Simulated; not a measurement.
System: MgCl₂ (R-3m, No. 166). Method: r²SCAN (plane waves, PAW).

Numerical settings: plane-wave cutoff 500 eV, 12×12×12 k mesh, Fermi–Dirac smearing 0.05 eV, scalar-relativistic PAW data made under PBE.

Cell (relaxed at this level):

```cif
data_Cl6Mg3
_chemical_formula_sum 'Mg3 Cl6'
_space_group_name_H-M_alt 'R-3m :H'
_space_group_IT_number 166
_space_group_name_Hall '-R 3 2"'
_cell_length_a 3.64301
_cell_length_b 3.64301
_cell_length_c 18.23310
_cell_angle_alpha 90.000
_cell_angle_beta 90.000
_cell_angle_gamma 120.000
loop_
_atom_site_label
_atom_site_type_symbol
_atom_site_symmetry_multiplicity
_atom_site_Wyckoff_symbol
_atom_site_fract_x
_atom_site_fract_y
_atom_site_fract_z
_atom_site_occupancy
Mg1 Mg 3 a 0.00000 0.00000 0.00000 1
Cl1 Cl 6 c 0.00000 0.00000 0.25847 1
```
(The calculation used a cell of 3 atoms; values per cell refer to that cell.)

Question: Estimate the band gap that the calculation returns.

Answer: 
band gap: 6.47 eV (on the SCF k mesh)

Measured, for comparison: band gap 7.5 eV (temperature not stated, no zero-point or thermal correction; as tabulated in Aguado et al. (1999), arXiv:cond-mat/9901145). Computed (rounded) less measured: band gap -1.03 eV.

Note: the relaxation could not lower the start's symmetry, so the cell can be a saddle point above a distorted one; the volume lies 6 % above that of the published cell; the cell has widely spaced layers and the level no dispersion term, so their spacing and the moduli can rest on weak binding.

The computed numbers hold no vibrational or temperature effects.

Computing time: roughly 110 core-seconds.
